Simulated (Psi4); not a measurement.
Psi4 1.11, B3LYP/def2-svp: Ti(NH)(Cl)(Cp) ([NH]=[Ti+][Cl].c1cc[cH-]c1), 14 atoms. The geometry is a generated start, not checked to be a minimum at this level.

- task = energy
- method = b3lyp
- basis = def2-svp
- memory = 3 GB
- maxiter = 100
- keys of the molecule block = symmetry c1
- scf_type = df (default)
- guess = auto, which took SAD (default)
- scf_initial_accelerator = adiis (default)
- e_convergence = 1e-06 (default)
- d_convergence = 1e-06 (default)
- dft_radial_points = 75 (default)
- dft_spherical_points = 302 (default)
- basis functions = 163
- grid points = 296250

```xyz
14

Ti     1.0387    -0.3857     0.2852
N      1.8715    -1.6570    -0.3981
H      2.4306    -2.4249    -0.7573
Cl     2.3238     0.4192     1.8199
C     -1.0301     0.2674     1.0726
C     -1.1916    -0.7170     0.0575
C     -0.6980    -0.1712    -1.1541
C     -0.1919     1.1290    -0.8755
C     -0.4395     1.4012     0.4921
H     -1.4285     0.2018     2.0796
H     -1.7578    -1.6409     0.1497
H     -0.7842    -0.6221    -2.1349
H      0.1238     1.8544    -1.6239
H     -0.2670     2.3457     0.9871
```

Charge 0 and multiplicity 1 are set for this test and not shown to be the ground state.

One run each on 2 threads. Values of diis_max_vecs tried: 3, 6, 10 (default), 20.

### Question
Predict the course of the SCF iterations along this series.

### Answer
Fewest SCF iterations, within one of each other: 6 with 11, 10 (default) with 11, 20 with 11. The count rises to 20 at 3. All converge to one solution.

```csv
diis_max_vecs,SCF iterations,end
3,20,same solution
6,11,same solution
10 (default),11,same solution
20,11,same solution
```
